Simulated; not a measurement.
Alloy series in AlAs

Base system: AlAs in the zinc blende structure (space group F-43m, No. 216; a = 5.675 Å).

The other end (x = 1) is GaAs in the zinc blende structure (space group F-43m, No. 216): 22.65 Å³/atom, gap 0.42 eV with PBEsol (not computed with HSE06 here).

Ga replaces a fraction x of Al; each row is one arrangement (x, atoms in the cell, starting space group or random), fully relaxed.

Levels (PAW): PBEsol (420 eV, without spin-orbit coupling); HSE06 (420 eV, no SOC).

Band gaps by level, all at the geometries relaxed with PBEsol:

| case | PBEsol | HSE06 |
|---|---|---|
| base | 1.34 eV | 2.09 eV |
| x(Ga) = 0.25, 8 atoms, P-43m | 1.06 eV | 1.91 eV |
| x(Ga) = 0.25, 8 atoms, Amm2 | 1.07 eV | 1.95 eV |
| x(Ga) = 0.25, 8 atoms, P-4m2 | 1.33 eV | 2.07 eV |
| x(Ga) = 0.667, 6 atoms, Imm2 | 0.89 eV | 1.85 eV |
| x(Ga) = 0.75, 8 atoms, Amm2 | 0.64 eV | 1.59 eV |

Single points use the geometry relaxed with PBEsol. The hybrid gap comes from the SCF mesh plus the semilocal run's edge points and a few special points and is an upper bound. These are small ordered cells, not random alloys; other orderings at the same x differ. No phonon test of stability was made.
